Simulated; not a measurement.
Functionals compared on F on the 1x1 (111) surface of ScAl3 (cut with top plane 3 Al + Sc), one in a 1x1 cell, started at the site 'bridge Al-Al (span 2.9 Å)', in the program (plane waves, PAW). The structure was relaxed with PBE; the other rows are single points on it, each with its references at the same level. Cutoff 420 eV (500 eV for r2SCAN).

Host crystal: ScAl3, a metal or without a clear band gap (PBE).

Set-up: 17 atoms, 7.4 Å thick at the start under the adsorbate (thin: gaps and levels are the slab's own); mesh 6x6x1; 0.1 eV smearing; dipole correction on; 8 atoms held, the rest relaxed; start symmetry kept, larger cells not searched; no spin, no spin-orbit, no U, no dispersion correction. At the end F has moved 0.71 Å sideways from the bridge into a threefold hollow, with two Al at 2.08 Å and one Sc at 2.17 Å. In PBE it is, or lies within 0.03 eV of, the lowest of the starts that converged. These notes are the PBE run's. Adsorption energies are against ½ F2(g). A negative adsorption energy means that the adsorbate is more stable on the surface than in its reference.

| functional | adsorption energy (eV) | work function of the top face (eV) | change of the work function (eV) | rough cost of the single point |
|---|---|---|---|---|
| PBE | -4.18 | 4.09 | -0.15 | – |
| RPBE | -3.97 | 3.99 | -0.17 | about 50 core-seconds (a rough figure) |
| r2SCAN | -4.48 | 4.12 | -0.20 | very roughly 90 core-seconds |

The program is a code for electronic structure.
